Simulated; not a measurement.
Li(Cl,Br): Li8Br5Cl3

A 16-atom cell of Li(Cl,Br) started in the rock salt structure, site fractions Cl 0.375, Br 0.625, short-range order -0.07 among the nearest mixed sites of the first mixed sublattice (0 is random, a negative value favours unlike neighbours), space group R-3m at the end, an ordered arrangement that its symmetry holds.

Method: PBE (plane waves to 420 eV, PAW). Spin–orbit coupling is left out; PBE gaps are too small against experiment. Its k-point mesh 4×4×4, Fermi–Dirac width 0.01 eV.

| Property | Result |
|---|---|
| volume per atom | 19.42 Å³ |
| Br–Li bonds (within 1.22 times the sum of covalent radii) | 2.711 Å on average, from 2.688 to 2.729 (30) |
| Cl–Li bonds (within 1.22 times the sum of covalent radii) | 2.650 Å on average, from 2.648 to 2.654 (18) |
| PBE gap over the mesh and listed points off it | 5.05 eV |

```xyz
16
Lattice="0.0018 5.3753 5.3753 5.3771 0.0000 5.3771 5.3771 5.3771 0.0000" Properties=species:S:1:pos:R:3 pbc="T T T"
Li    -0.0402     0.0004     0.0402
Li     2.6882     2.7288     0.0402
Li     2.6543     0.0343     2.7228
Li     5.3369     2.7288     2.6890
Li     0.0411     2.6474     2.6872
Li     2.7238     5.3419     2.6534
Li     2.6899     2.6474     5.3360
Li     5.4183     5.3758     5.3360
Cl     2.6890     2.6881     2.6881
Cl     5.3776     5.3767     2.6881
Br     5.3776     2.6881     5.3767
Cl     8.0661     5.3767     5.3767
Br     2.6899     5.3757     5.3757
Br     5.3785     8.0643     5.3757
Br     5.3785     5.3757     8.0643
Br     8.0671     8.0643     8.0643
```
